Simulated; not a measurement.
Base system: SnTe in the rock salt structure (space group Fm-3m, No. 225; a = 6.3712 Å). Axes: x, y, z lie along the cube axes.

Method: r2SCAN, PAW, 500 eV (no spin-orbit coupling), earlier PAW set.

Strains are applied to the cell and any free atomic positions relax; under biaxial strain the out-of-plane vector relaxes too; under stress the whole cell relaxes.

One change was made to it. Results:

The energy rises by 4.8 meV/atom; the band gap goes from 0.13 eV to zero.

Task: What was done to the base?
(A) uniaxial stress, 5 GPa tension along x
(B) biaxial strain −0.90 %, plane normal [001], relaxed out of plane
(C) strain tensor (xx, yy, zz, yz, xz, xy) = (+0.20, −0.19, +0.67, −0.79, +1.15, +1.96) %

Result: C, strain tensor (xx, yy, zz, yz, xz, xy) = (+0.20, −0.19, +0.67, −0.79, +1.15, +1.96) %. For comparison, the band gap in the other runs: uniaxial stress, 5 GPa tension along x gives 0.09 eV; biaxial strain −0.90 %, plane normal [001], relaxed out of plane gives 0.07 eV.

With Te present, leaving out spin-orbit coupling can change the band edges. Stability under load was not tested beyond the relaxation. The final runs are not spin-polarised. A zero or small gap of SnTe can be the functional's error rather than a property of the material.
